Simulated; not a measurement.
# Step by step: formation energy of the neutral Ti_Al + V_N in AlN (wurtzite, P6₃mc)

This concerns the formation energy of the neutral Ti_Al + V_N in AlN (wurtzite, P6₃mc). Reaction: Ti (hcp) + 95 AlN (wurtzite) → cell A.

A: a supercell of 192 sites of AlN (wurtzite, P6₃mc) with one empty N site amid 3 Al and the Ti; Ti on an Al site (3 N at 2.02–2.05 Å); the closest two of these centres are 1.7 Å apart; spin state with PBE: net moment 2.0 μB a cell.

Setting: static, neutral cells (PAW) whose structures rest at the PBE level. The program runs with its default PAW set. Other levels take these structures. The lattices are those relaxed with PBE, so at other levels the solids can be strained, which adds to the spread. Larger cells are relaxed from a start prepared with the learned potential CHGNet, on a coarser mesh till forces fall under 0.03 eV/Å, which some starts already meet. A dispersion term (D3(BJ), or D4 for r2SCAN) was computed beside these levels and is taken off wherever the name lacks it. The PAW files were made for PBE and serve at the other functionals too. Space groups of crystals are read within 0.01 Å. No search over spin orders was made beyond those shown. Mesh and cell size may move defect energies by 0.1 eV or more. The value holds for the reservoirs listed; other chemical potentials shift it.

Total energies of the cells in eV, at zero smearing width. They compare only within one column; the weights balance every element.

```
cell                atoms  weight           PBE     r2SCAN+D4
------------------  -----  ------  ------------  ------------
A: AlN:Ti_Al + V_N    191      +1  -90301.02229  -90728.54022
Ti (hcp)                2    −1/2   -4999.33129   -5008.87138
AlN (wurtzite)        192  −95/96  -88728.29760  -89155.53281
```

PBE: (-90301.02229) − 1/2 × (-4999.33129) − 95/96 × (-88728.29760) = 2.688 eV.

r2SCAN+D4: (-90728.54022) − 1/2 × (-5008.87138) − 95/96 × (-89155.53281) = 2.725 eV.
